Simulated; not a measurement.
We consider NdC₂ (I4/mmm, No. 139), described by LDA (PAW).

Settings: plane-wave cutoff 500 eV, 14×14×14 k mesh, Fermi–Dirac smearing 0.05 eV, spin-polarised start, scalar-relativistic PAW data made under PBE.

Cell (relaxed at this level):

```cif
data_C2Nd
_chemical_formula_sum 'Nd1 C2'
_space_group_name_H-M_alt 'P 1'
_space_group_IT_number 1
_cell_length_a 4.06643
_cell_length_b 4.06643
_cell_length_c 4.06643
_cell_angle_alpha 126.117
_cell_angle_beta 126.117
_cell_angle_gamma 79.697
loop_
_space_group_symop_operation_xyz
  'x, y, z'
loop_
_atom_site_label
_atom_site_type_symbol
_atom_site_fract_x
_atom_site_fract_y
_atom_site_fract_z
_atom_site_occupancy
Nd1 Nd 0.00000 0.00000 0.00000 1
C1 C 0.39668 0.39668 0.00000 1
C2 C 0.60332 0.60332 0.00000 1
```

Estimate the magnetic moment (largest site, within a sphere) that the calculation returns.


magnetic moment (largest site, within a sphere): 2.95 μB

The run finds no gap.

Note: the magnetic order was assumed, not searched for or taken from measurement; the 4f shell is treated without U or exact exchange, so its levels and filling can be wrong; the volume lies 9 % below that of the published cell.

Moments are spin moments.

Spin–orbit coupling is not included.

The computed numbers hold no vibrational or temperature effects.

It cost around 4 core-minutes (rough) of CPU time.
